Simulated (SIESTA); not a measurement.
Checking a run of SIESTA on Sc6CoTe2 (P-62m, 9 atoms in the cell). The aim is a self-consistent single point with DFT, LDA PW92, numerical atomic orbitals DZP, PseudoDojo LDA standard norm-conserving potentials (rewritten from UPF to PSML).

Cell that was meant: a = 7.7294 Å, b = 7.7294 Å, c = 3.7849 Å, α = 90.00°, β = 90.00°, γ = 120.00°.

Part of the input:

```
XC.authors                   PW92
PAO.BasisSize                DZP
PAO.EnergyShift              0.01 Ry
PAO.SplitNorm                0.001
PAO.SplitTailNorm            false
MeshCutoff                   400 Ry
%block kgrid.MonkhorstPack
    4   0   0  0.0
```

The program printed (abridged):

```
reinit: Reading from file input.fdf

reinit: System Name: Sc6CoTe2
reinit: System Label: Sc6CoTe2

NOTE on units for spin output:
   [... lines left out ...]
        0.000000    0.000000    3.784940

outcell: Cell vector modules (Ang)   :    7.729370    7.729370    3.784940
outcell: Cell angles (23,13,12) (deg):     90.0000     90.0000    120.0000
outcell: Cell volume (Ang**3)        :    195.8294
new_DM -- step:     1
Initializing Density Matrix...

Attempting to read DM from file... Failed...
DM filled with atomic data (user-defined):

InitMesh: MESH = 90 x 90 x 48 = 388800
InitMesh: Mesh cutoff (required, used) =   400.000   444.495 Ry

stepf: Fermi-Dirac step function
        iscf     Eharris(eV)        E_KS(eV)     FreeEng(eV)     dDmax    Ef(eV) dHmax(eV)
   scf:    1   -17597.759012   -17704.633074   -17705.106407 18.950825 -3.946122 41.969293
     spin moment: {S} , |S| = {        0.0        0.0    2.41743 }     2.41743
   scf:    2   -17634.273172   -17718.603820   -17719.228172  2.491367 -4.294252 32.044393
     spin moment: {S} , |S| = {        0.0        0.0    0.98028 }     0.98028
   scf:    3   -17749.500160   -17740.014799   -17740.601444  1.385525 -4.196575  6.942293
   [... lines left out ...]
     spin moment: {S} , |S| = {        0.0        0.0   -0.00002 }    -0.00002
   scf:   35   -17743.744019   -17743.744019   -17744.395219  0.000025 -4.503778  0.000038
     spin moment: {S} , |S| = {        0.0        0.0   -0.00004 }    -0.00004
   scf:   36   -17743.744020   -17743.744020   -17744.395219  0.000018 -4.503778  0.000028
     spin moment: {S} , |S| = {        0.0        0.0   -0.00003 }    -0.00003
   scf:   37   -17743.744020   -17743.744020   -17744.395219  0.000007 -4.503778  0.000023
     spin moment: {S} , |S| = {        0.0        0.0   -0.00001 }    -0.00001
SCF Convergence by DM+H criterion
max |DM_out - DM_in|         :     0.0000074478
max |H_out - H_in|      (eV) :     0.0000227906
SCF cycle converged after 37 iterations

Using DM_out to compute the final energy and forces

siesta: E_KS(eV) =           -17743.7440

siesta: E_KS - E_eggbox =    -17743.7440

siesta: Atomic forces (eV/Ang):
     1   -0.271178    0.000007    0.000000
     2    0.135584    0.234839    0.000000
     3    0.135596   -0.234844    0.000000
     4    0.029531   -0.000004   -0.000000
     5   -0.014763   -0.025571   -0.000000
     6   -0.014769    0.025573   -0.000000
     7   -0.000000    0.000000   -0.000000
     8    0.000024   -0.000014    0.000000
     9   -0.000024    0.000014    0.000000
   Tot   -0.000000    0.000000    0.000000
   [... lines left out ...]
siesta: FreeEng =    -17744.395219
siesta: Cell volume =        195.829376 Ang**3
siesta:         -57.55433535        -59.78263047  kBar
   [... lines left out ...]
     3    -0.129750   11.129750    0.000001  Sc
     4     0.181521   10.818479   -0.000009  Sc
     5     0.181519   10.818481   -0.000009  Sc
     6     0.181523   10.818477   -0.000009  Sc
     7     0.332483   16.667517    0.000010  Co
     8    -0.243896   16.243896    0.000000  Te
     9    -0.243897   16.243897    0.000000  Te
 Total    -0.000000               -0.000013
```

Q: Can these results be used? Check the input.

A: The run is not sound. The fault is a split norm that is too small. The second zeta is cut where the first orbital's tail holds this norm, and too small a value may not be reachable. To fix it, use the usual split norm. The run converged in 37 iterations without an error; against the sound input the free energy rises by 63.1 meV/atom, the pressure goes from -7.13 to -5.76 GPa and the largest force goes from 0.378 to 0.271 eV/Å. The full log also holds: “* WARNING: effective split_norm is quite small. Orbitals will be very similar.”.

The sound input it was made from differs as follows (other fixes are possible):
```diff
-PAO.SplitNorm                0.001
-PAO.SplitTailNorm            false
```

With that input, the run converged in 33 iterations: free energy E − TS -17744.9628 eV; Fermi level (on the code's own zero) -4.54 eV; pressure -7.13 GPa; largest force (vector length) 0.378 eV/Å; size of the cell's spin moment 0.00 μB (DFT, LDA PW92, numerical atomic orbitals DZP, PseudoDojo LDA standard norm-conserving potentials (rewritten from UPF to PSML)).

On the sound input: the starting cell comes from a database of computed structures (which also holds hypothetical and non-ambient phases and stackings), without a prior relaxation at this level. The starting moments vanished: the run ended non-magnetic, which need not be the lowest state. Values carry the incompleteness of an atom-centred basis. With a pressure of about -7 GPa the cell is away from its equilibrium volume at this level.
